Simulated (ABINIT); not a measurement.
**Several settings converged on Cs (Im-3m, 1 atom in the cell)**

```
Cs
1.0
   -3.03475     3.03475     3.03475
    3.03475    -3.03475     3.03475
    3.03475     3.03475    -3.03475
Cs
1
Cartesian
  0.00000   0.00000   0.00000
```

Base method: PBEsol, PAW (JTH v2.0 PBE PAW, files made for PBE) (plane waves; ABINIT 10.0.3).

Base settings: pseudos = [Cs.GGA_PBE-JTH.xml]; ecut = 21 Ha; pawecutdg = 42 Ha; pawxcdev = 0; ixc = -116133; occopt = 7; tsmear = 0.00367493 Ha; ngkpt = 3 3 3; nshiftk = 1; shiftk = 0 0 0.

The count of work is k-points × plane waves × bands × iterations; it is no time. 

**The cutoff for other potential files**

Level: DFT, PBEsol, plane waves, norm-conserving pseudopotentials (PseudoDojo nc-sr-04 PBEsol standard).

In this ladder: pseudos = [Cs.upf]; pawecutdg = default; pawxcdev = default; ixc = default; potentials = PseudoDojo nc-sr-04 PBEsol standard.

The second cell is the first with its lattice scaled by 0.98.

The mesh stays at the base's, so the ladder's end is converged at best in this setting alone.

Only quantities that move along the ladder and can be compared are tabulated.

| ecut | free energy less the last step's (meV/atom) | energy of the compressed cell less the first (meV/atom) | pressure (GPa) | count of work / last |
|---|---|---|---|---|
| 11 Ha | 368.83 | -7.06 | -2.60 | 0.10 |
| 14 Ha | 44.48 | -5.29 | -0.61 | 0.15 |
| 18 Ha | 1.27 | -3.20 | -0.15 | 0.22 |
| 21 Ha | 0.79 | -3.21 | -0.14 | 0.24 |
| 25 Ha | 0.24 | -3.21 | -0.14 | 0.35 |
| 30 Ha | 0.15 | -3.21 | -0.13 | 0.41 |
| 38 Ha | 0.02 | -3.21 | -0.13 | 0.66 |
| 50 Ha | 0.00 | -3.21 | -0.13 | 1.0 |

Coarsest ecut that holds the pressure within 0.1 GPa of the last step, with all finer ones: 18 Ha, at 0.22 of the last step's count of work; the step before is off by 0.48 GPa.

Coarsest ecut that holds the free energy within 2 meV/atom of the last step, with all finer ones: 18 Ha, at 0.22 of the last step's count of work; the step before is off by 44 meV/atom.

Coarsest ecut that holds the energy of the compressed cell less the first within 0.5 meV/atom of the last step, with all finer ones: 18 Ha, at 0.22 of the last step's count of work; the step before is off by 2.1 meV/atom.

The energy difference between the two cells stays within 1 meV/atom of the last step's from 18 Ha on, the total only from 21 Ha on: much of the error is common to both cells and cancels.

At the lowest cutoff the pressure lies 2.5 GPa under the last step's, the usual sign of Pulay stress in an incomplete plane-wave basis.

**The density cutoff**

The second cell is the first with its lattice scaled by 0.98.

The mesh stays at the base's, so the ladder's end is converged at best in this setting alone.

Only quantities that move along the ladder and can be compared are tabulated.

```csv
pawecutdg,free energy less the last step's (meV/atom),energy of the compressed cell less the first (meV/atom)
21 Ha,-13.09,-0.88
26.25 Ha,0.25,-3.01
31.5 Ha,-0.54,-3.18
42 Ha,0.15,-3.03
52.5 Ha,0.31,-3.25
84 Ha,0.00,-3.08
```

Coarsest pawecutdg that holds the free energy within 5 meV/atom of the last step, with all finer ones: 26.25 Ha; the step before is off by 13 meV/atom.

Coarsest pawecutdg that holds the energy of the compressed cell less the first within 1 meV/atom of the last step, with all finer ones: 26.25 Ha; the step before is off by 2.2 meV/atom.

**The relaxed cell against the cutoff**

In this ladder: toldfe = default; tolvrs = 1e-11; ionmov = 3; ntime = 40; tolmxf = 0.0002 Ha/bohr; optcell = 2; dilatmx = 1.08; ecutsm = 0.5 Ha. Moved along: pawecutdg.

The mesh stays at the base's, so the ladder's end is converged at best in this setting alone.

Only quantities that move along the ladder and can be compared are tabulated.

```tsv
ecut	relaxed volume (Å³/atom)	relaxation steps
10 Ha	114.873	12
13 Ha	107.396	11
15 Ha	105.336	4
18 Ha	106.046	4
21 Ha	107.072	3
25 Ha	103.296	12
32 Ha	103.941	5
42 Ha	105.655	4
```

Coarsest ecut that holds the relaxed volume within 0.528 Å³/atom: not settled: the last two steps still differ by 1.7 Å³/atom, over half the tolerance, so the ladder does not show it. Caesium is very soft, so the relaxation's stopping tolerance (tolmxf) can by itself leave a scatter of this size: the ups and downs from 13 Ha on should not be read as an effect of the cutoff.

At the lowest cutoff the cell relaxes to a volume 8.7 % larger than at the highest.

On the base run: the starting cell has typed, rounded lattice constants, without a prior relaxation at this level. Its lattice was rescaled by up to half a per cent. The potentials were made for another functional than the one used. Without a gap this mesh is coarse (it stands for a supercell whose shortest vector is 16 Å).
